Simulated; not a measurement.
Gap of an H-capped GaSb nanowire along [111], 14 atoms a period besides the caps at several levels, all on one geometry.

Levels: PBE (plane waves to 420 eV, PAW); PBE with spin-orbit coupling; r2SCAN (plane waves to 500 eV, PAW); HSE06. Unmarked values and the geometry are of the first. Mesh 1×1×4. No spin polarisation. Isolated but for its images some 11 Å away. An idealised model, cut from the bulk lattice. Symmetry and one short period hold its shape; lower forms weren't sought. Values not marked SOC lack spin–orbit coupling. HSE06 ran on a 1×1×2 mesh and at PBE's edge points.

```csv
level,gap (eV)
PBE,2.62
PBE+SOC,(withheld)
r2SCAN,2.92
HSE06,3.33
```

Task: What belongs in the gaps?

Result: 
- PBE+SOC, gap (eV): 2.58
